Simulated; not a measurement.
The parent structure is BaTiO$_{3}$ in the cubic perovskite structure (space group Pm-3m, No. 221; a = 4.019 Å). Axes: x, y, z lie along the cube axes.

Computed with PBE (PAW; 420 eV plane waves; without spin-orbit coupling).

Strains are applied to the cell and any free atomic positions relax.

One change was made to it. Results:

The band gap decreases by 0.05 eV, from 1.78 eV to 1.73 eV; the energy grows by 1.9 meV/atom; the smallest direct gap decreases by 0.09 eV (1.90 eV → 1.81 eV).

Task: Name the change that was made.
(A) tensor shear ε_xy = +1.67 %
(B) tensor shear ε_xy = +0.33 %
(C) tensor shear ε_xy = +1.00 %
(D) tensor shear ε_xy = +2.00 %

Result: C, tensor shear ε_xy = +1.00 %. For comparison, the energy relative to the base in the other runs: tensor shear ε_xy = +2.00 % gives +7.7 meV/atom; tensor shear ε_xy = +1.67 % gives +5.4 meV/atom; tensor shear ε_xy = +0.33 % gives +0.2 meV/atom.

No phonon test of stability was made. The final runs are not spin-polarised. Many cubic perovskites are stable only at high temperature; tilts and polar distortions were not tested. This is not the structure that BaTiO3 has at room temperature and ambient pressure.
